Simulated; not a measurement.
CuRhO2, response to strain

Base system: CuRhO2 (space group R-3m, No. 166; a = 3.071 Å, c = 16.915 Å (hexagonal axes)). Axes: x lies along a and z along c of the hexagonal cell.

Strains are applied to the cell and any free atomic positions relax; under biaxial strain the out-of-plane vector relaxes too.

Levels (PAW): PBEsol (420 eV, no SOC); HSE06 (420 eV, no SOC).

Band gaps by level, all at the geometries relaxed with PBEsol:

```json
[
 {"case": "base", "PBEsol": "0.66 eV", "HSE06": "2.30 eV"},
 {"case": "biaxial strain −1.08 %, plane normal [001], relaxed out of plane", "PBEsol": "0.66 eV", "HSE06": "2.32 eV"},
 {"case": "biaxial strain −0.93 %, plane normal [001], relaxed out of plane", "PBEsol": "0.66 eV", "HSE06": "2.32 eV"},
 {"case": "tensor shear ε_xy = +0.84 %", "PBEsol": "0.66 eV", "HSE06": "2.27 eV"},
 {"case": "strain tensor (xx, yy, zz, yz, xz, xy) = (−0.07, −0.54, −1.94, −0.90, −0.71, +0.93) %", "PBEsol": "0.69 eV", "HSE06": "2.28 eV"}
]
```

Single points use the geometry relaxed with PBEsol. HSE06 was sampled on its mesh, a few special points and the semilocal edge points, so its gap is an upper bound. No phonon test of stability was made. No Hubbard U is applied. All final runs are without spin polarisation.
